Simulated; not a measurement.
Levels about the gap of amorphous Si₂₄O₃₀C₈N₆H₆ (74 atoms in a cell of 1012 Å³, 2.20 g/cm³; zone centre alone, so wide bands show as single levels with stretches between that a denser mesh fills), at the geometry that PBE relaxed, where it gives -0.5 GPa on a denser mesh. The participation number counts the atoms over which a state spreads; weights are charges in smoothed Voronoi cells. The levels come from a single point, so bond lengths are those of that geometry. Method of the levels: PBE, scalar-relativistic without spin-orbit coupling. Sampling: the zone centre alone; Fermi-Dirac width 0.01 eV; collinear spin, started from moments on atoms (at the end a net moment of 0.0 μB, with unpaired spins of both signs, a broken-symmetry state; no other order was tried). In the spin-polarised cell the level spacing at the Fermi energy can part levels of unlike spin.

The cell was made by melting and quenching with the CHGNet potential and then relaxed with DFT. O and N atoms were pushed apart under 1.9 Å during the dynamics, to hinder bonds among them. The hot cell started wider than the set density and was brought back towards it in steps. It is the lowest in DFT energy of 2 quenches. It is a model cell: composition and starting density were chosen by hand, and all elements were melted together. No dispersion term was used. Its density started from a set value of 2.20 and ended at 2.20 g/cm³. Cooling (nominally 710 K/ps over its main leg) ran many orders faster than in experiment, which tends to leave more defects and strain. One small periodic cell is one sample of the glass; other quenches scatter about these values. The volume was held where the preparation left it and the shape relaxed, at a PBE pressure of -0.5 GPa (tension). Stress components on the final sampling reach 0.6 GPa. On a 2×2×2 Γ-centred mesh force components of up to 0.13 eV/Å stay, since the relaxation ran on the zone centre alone.

```tsv
E - E(highest filled), eV	filling	spin	participation number	largest on	weight Si	weight C	weight O	weight N
-1.17	filled	dn	11.8	O, 1 neighbours	0.18	0.21	0.41	0.19
-0.58	filled	up	18.3	Si, 3 neighbours	0.52	0.14	0.23	0.10
-0.57	filled	dn	15.6	C, 3 neighbours	0.44	0.22	0.25	0.08
-0.23	filled	dn	11.6	C, 3 neighbours	0.34	0.28	0.18	0.18
-0.18	filled	up	12.0	N, 2 neighbours	0.48	0.16	0.15	0.20
-0.03	filled	dn	9.3	Si, 3 neighbours	0.44	0.19	0.16	0.17
0.00	filled	up	11.0	Si, 3 neighbours	0.50	0.15	0.15	0.18
0.51	empty	dn	10.2	C, 3 neighbours	0.46	0.26	0.20	0.07
0.88	empty	up	3.9	C, 3 neighbours	0.21	0.50	0.26	0.02
1.24	empty	up	7.4	C, 3 neighbours	0.14	0.46	0.27	0.11
1.25	empty	dn	7.3	C, 3 neighbours	0.14	0.46	0.27	0.11
1.70	empty	up	9.3	Si, 2 neighbours	0.51	0.14	0.25	0.08
1.71	empty	dn	8.3	Si, 2 neighbours	0.53	0.11	0.26	0.07
1.95	empty	up	20.9	C, 3 neighbours	0.46	0.20	0.19	0.13
```

Most localised among these is the empty level at +0.88 eV, on a C atom, which has 3 neighbours (O 1.37 Å, Si 1.92 Å, Si 1.96 Å).
